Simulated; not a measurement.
The (110) surface of RhAl in its 1x1 cell (cut with top plane Al + Rh, bottom plane Al + Rh)

The numbers are results of PBE (plane waves to 420 eV, PAW), not measurements.

Set-up: 8 atoms, Al4Rh4, 6.4 Å thick at the start (thin: gaps and levels are the slab's own); mesh 10x8x1; 0.1 eV smearing; dipole correction on; all atoms relaxed; symmetry of the start imposed; no spin, no spin-orbit, no U.

- work function of the top face: 4.82 eV
- energy released by relaxation: 0.11 eV
- cost: around 2.7 core-minutes (rough)
